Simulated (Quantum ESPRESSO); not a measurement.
## Worked example: self-consistent single point of InOF (P1, 12 atoms in the cell) in Quantum ESPRESSO

Method of the run: PBEsol, GBRV 1.5 ultrasoft (PBESOL) pseudopotentials (plane waves; Quantum ESPRESSO).

The input file:

```fortran
&CONTROL
  calculation = 'scf',
  prefix = 'scf',
  outdir = './tmp/',
  pseudo_dir = './',
  tprnfor = .true.,
  tstress = .true.,
/
&SYSTEM
  ibrav = 0,
  celldm(1) = 10.382038166,
  nat = 12,
  ntyp = 3,
  ecutwfc = 40,
  ecutrho = 200,
  occupations = 'smearing',
  smearing = 'gaussian',
  degauss = 0.000734986,
/
&ELECTRONS
  conv_thr = 1.0d-10,
  mixing_beta = 0.7,
/
ATOMIC_SPECIES
In   114.8180  in_pbesol_v1.4.uspp.F.UPF
O     15.9990  o_pbesol_v1.2.uspp.F.UPF
F     18.9984  f_pbesol_v1.4.uspp.F.UPF
ATOMIC_POSITIONS {angstrom}
In    0.828035680    1.598167011    2.514706843
In   -1.716364298    3.812515959    2.539365847
In    4.174405878    1.047272336    0.007367005
In    0.355889508    4.317744955    0.048243654
O    -0.444047507    2.664143956    3.947026644
O    -0.000146299   -0.004871869    1.444853942
O     2.318229287    2.712731470    3.690767406
O    -0.454153670    2.714977411    1.208956289
F     1.408541282    0.033349262    3.827466285
F    -1.353412165   -0.027121296    3.872998471
F     2.507251520    1.391446089    1.309945655
F     2.073473979    4.062437169    1.319359051
K_POINTS {automatic}
3 3 3  0 0 0
CELL_PARAMETERS {alat}
   1.000000000     0.000000000     0.000000000
  -0.170326458     0.985387713     0.000000000
  -0.414836498    -0.492693583     0.931203810
```

Log, with long lists cut:

```
     G-vector sticks info
     --------------------
     sticks:   dense  smooth     PW     G-vecs:    dense   smooth      PW
     Sum        1697    1341    379                49119    35103    5235

     bravais-lattice index     =            0
     lattice parameter (alat)  =      10.3820  a.u.
     unit-cell volume          =    1026.8328 (a.u.)^3
     number of atoms/cell      =           12
     number of atomic types    =            3
     number of electrons       =       104.00
     number of Kohn-Sham states=           62
     kinetic-energy cutoff     =      40.0000  Ry
     charge density cutoff     =     200.0000  Ry
     scf convergence threshold =      1.0E-10
     mixing beta               =       0.7000
     number of iterations used =            8  plain     mixing
     Exchange-correlation= SLA  PW   PSX  PSC
                           (   1   4  10   8   0   0   0)

     crystal axes: (cart. coord. in units of alat)
               a(1) = (   1.000000   0.000000   0.000000 )
               a(2) = (  -0.170326   0.985388   0.000000 )
               a(3) = (  -0.414836  -0.492694   0.931204 )

     reciprocal axes: (cart. coord. in units 2 pi/alat)
               b(1) = (  1.000000  0.172852  0.536939 )
               b(2) = ( -0.000000  1.014829  0.536939 )
               b(3) = (  0.000000 -0.000000  1.073879 )

     ./in_pbesol_v1.4.uspp.F.UPF
     Pseudo is Ultrasoft + core correction, Zval = 13.0
     Using radial grid of  889 points,  6 beta functions with:
     Q(r) pseudized with  6 coefficients,  rinner =    1.400   1.400   1.400
                                                       1.400   1.400

     ./o_pbesol_v1.2.uspp.F.UPF
     Pseudo is Ultrasoft + core correction, Zval =  6.0
     Using radial grid of  737 points,  5 beta functions with:
     Q(r) pseudized with  8 coefficients,  rinner =    0.900   0.900   0.900
                                                       0.900   0.900

     ./f_pbesol_v1.4.uspp.F.UPF
     Pseudo is Ultrasoft, Zval =  7.0
     Using radial grid of  799 points,  4 beta functions with:
     Q(r) pseudized with  8 coefficients,  rinner =    0.950   0.950   0.950

     atomic species   valence    mass     pseudopotential
     In               13.00   114.81800     In( 1.00)
     O                 6.00    15.99900     O ( 1.00)
     F                 7.00    18.99840     F ( 1.00)

     No symmetry found

   Cartesian axes

     site n.     atom                  positions (alat units)
         1        In     tau(   1) = (   0.1507181   0.2908964   0.4577239  )
         2        In     tau(   2) = (  -0.3124106   0.6939496   0.4622123  )
         3        In     tau(   3) = (   0.7598203   0.1906233   0.0013409  )
         4        In     tau(   4) = (   0.0647786   0.7859108   0.0087813  )
         5        O      tau(   5) = (  -0.0808250   0.4849243   0.7184331  )
         6        O      tau(   6) = (  -0.0000266  -0.0008868   0.2629906  )
         7        O      tau(   7) = (   0.4219613   0.4937681   0.6717891  )
         8        O      tau(   8) = (  -0.0826645   0.4941769   0.2200528  )
         9        F      tau(   9) = (   0.2563810   0.0060702   0.6966708  )
        10        F      tau(  10) = (  -0.2463465  -0.0049366   0.7049585  )
        11        F      tau(  11) = (   0.4563669   0.2532693   0.2384347  )
        12        F      tau(  12) = (   0.3774112   0.7394399   0.2401482  )

     number of k points=    14  Gaussian smearing, width (Ry)=  0.0007
                       cart. coord. in units 2pi/alat
        k(    1) = (   0.0000000   0.0000000   0.0000000), wk =   0.0740741
        k(    2) = (   0.0000000   0.0000000   0.3579596), wk =   0.1481481
        k(    3) = (   0.0000000   0.3382763   0.1789797), wk =   0.1481481
   [... 11 lines left out ...]

     Dense  grid:    49119 G-vectors     FFT dimensions: (  48,  48,  54)

     Smooth grid:    35103 G-vectors     FFT dimensions: (  45,  45,  48)

     Initial potential from superposition of free atoms

     starting charge      98.0000, renormalised to     104.0000

     Self-consistent Calculation

     iteration #  1     ecut=    40.00 Ry     beta= 0.70
     Davidson diagonalization with overlap
     ethr =  1.00E-02,  avg # of iterations =  3.4

     total energy              =    -854.33033863 Ry
     estimated scf accuracy    <       4.30459202 Ry

     iteration #  2     ecut=    40.00 Ry     beta= 0.70
     Davidson diagonalization with overlap
     ethr =  4.14E-03,  avg # of iterations =  2.2

     total energy              =    -855.01280835 Ry
     estimated scf accuracy    <       5.12544290 Ry

     iteration #  3     ecut=    40.00 Ry     beta= 0.70
     Davidson diagonalization with overlap
     ethr =  4.14E-03,  avg # of iterations =  2.0

     total energy              =    -856.21882811 Ry
     estimated scf accuracy    <       0.45919967 Ry

   [... 10 blocks of this kind left out ...]

     iteration # 14     ecut=    40.00 Ry     beta= 0.70
     Davidson diagonalization with overlap
     ethr =  2.48E-12,  avg # of iterations =  2.0

     total energy              =    -856.28971159 Ry
     estimated scf accuracy    <          1.4E-10 Ry

     iteration # 15     ecut=    40.00 Ry     beta= 0.70
     Davidson diagonalization with overlap
     ethr =  1.37E-13,  avg # of iterations =  2.0

     End of self-consistent calculation

          k = 0.0000 0.0000 0.0000 (  4405 PWs)   bands (ev):

   -14.6254 -14.2689 -14.2122 -13.9317 -10.3325  -9.8329  -9.4888  -9.1074
    -5.3086  -5.2785  -5.2291  -5.1668  -5.1590  -5.1374  -5.1167  -5.0155
    -4.9534  -4.9488  -4.9232  -4.8724  -4.8445  -4.7506  -4.7470  -4.7059
    -4.5528  -4.4283  -4.2114  -3.9412   0.9035   0.9554   2.2035   2.7363
     3.0117   3.1179   3.4556   3.9978   4.3017   4.5202   4.7718   4.8771
     4.9931   5.1896   5.3911   5.4680   5.6561   5.7192   5.8545   6.0521
     6.0845   6.2237   6.7418   7.2393   8.5811  12.9312  13.6439  14.3515
    14.6886  15.7545  16.1738  16.6383  16.6890  16.9041

          k = 0.0000 0.0000 0.3580 (  4400 PWs)   bands (ev):

   -14.6048 -14.2622 -14.2293 -13.9336 -10.2613  -9.7980  -9.6270  -9.1552
    -5.3177  -5.2677  -5.2017  -5.1581  -5.1430  -5.1045  -5.0771  -5.0521
    -4.9979  -4.9641  -4.9334  -4.8693  -4.8547  -4.7830  -4.7505  -4.7386
    -4.7154  -4.6206  -3.8927  -3.6879   1.1517   1.6529   1.8105   2.8062
     3.0122   3.2815   3.5012   3.7034   3.8476   4.2393   4.2808   4.4043
     4.4913   4.8286   5.3551   5.5098   5.6583   5.8818   6.1845   6.3481
     6.3963   6.6760   6.7405   7.1194  10.2089  12.5412  12.8065  13.4564
    14.7244  15.1481  16.1239  16.2406  16.7969  17.1489

   [... 12 blocks of this kind left out ...]

     the Fermi energy is     7.6239 ev

!    total energy              =    -856.28971159 Ry
     estimated scf accuracy    <          1.4E-11 Ry
     smearing contrib. (-TS)   =      -0.00000000 Ry
     internal energy E=F+TS    =    -856.28971159 Ry

     The total energy is F=E-TS. E is the sum of the following terms:
     one-electron contribution =    -256.06986357 Ry
     hartree contribution      =     211.85117936 Ry
     xc contribution           =    -215.91092387 Ry
     ewald contribution        =    -596.16010351 Ry

     convergence has been achieved in  15 iterations

     Forces acting on atoms (cartesian axes, Ry/au):

     atom    1 type  1   force =     0.00913038    0.02215076    0.04184739
     atom    2 type  1   force =    -0.01999861   -0.02101660    0.04237525
     atom    3 type  1   force =     0.01468881    0.01221789   -0.01252653
     atom    4 type  1   force =     0.00817047    0.00230051   -0.03453622
     atom    5 type  2   force =    -0.00436690    0.00588031    0.01381706
     atom    6 type  2   force =    -0.00055083    0.00602239   -0.03240146
     atom    7 type  2   force =    -0.00862915   -0.00320425    0.02167511
     atom    8 type  2   force =    -0.00517204   -0.01324971   -0.02755851
     atom    9 type  3   force =     0.00229787   -0.01512783    0.01252535
     atom   10 type  3   force =    -0.00008089    0.00516911    0.00563811
     atom   11 type  3   force =     0.01613027   -0.00849506   -0.01851821
     atom   12 type  3   force =    -0.01161937    0.00735248   -0.01233736

     Total force =     0.105179     Total SCF correction =     0.000008

          total   stress  (Ry/bohr**3)                   (kbar)     P=      -18.92
  -0.00011423   0.00001402  -0.00003712          -16.80        2.06       -5.46
   0.00001402  -0.00013364  -0.00000873            2.06      -19.66       -1.28
  -0.00003712  -0.00000873  -0.00013800           -5.46       -1.28      -20.30

   JOB DONE.
```

The run converged in 15 iterations.

The starting cell comes from a database of computed structures (which also holds hypothetical and non-ambient phases and stackings), without a prior relaxation at this level. Its lattice was rescaled by a random factor within 2.5 % of one. Forces in this geometry exceed 1 eV/Å.

Cost on one core of a shared machine: roughly 2 min.
